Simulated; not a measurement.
Si (diamond structure), Σ3 (111) [1-10] symmetric tilt. One P atom replaces one Si atom in a bicrystal of 32 atoms (one solute to 26 Å² of one boundary, a high coverage); atoms relaxed, cell held. Energies count from the site farthest from both boundaries, which lies only 5.1 Å away; negative means that the solute is drawn to the site. The cell is neutral, and spin is allowed where the electrons are odd. k-points: Γ-centred 3×6×1 mesh; occupations: Fermi-Dirac, 0.050 eV; spin-polarised, moments started parallel. No spin-orbit coupling.

Sites tried, by distance from the nearest boundary plane (Å): 1.19, 1.19, 1.19, 1.98.

Question: Does P segregate by PBE, and with what energy at each site?

Answer: 1.19 Å: -0.04 eV; 1.19 Å: -0.04 eV; 1.19 Å: -0.04 eV; 1.98 Å: -0.08 eV. The most favoured site tried binds it by 0.08 eV.
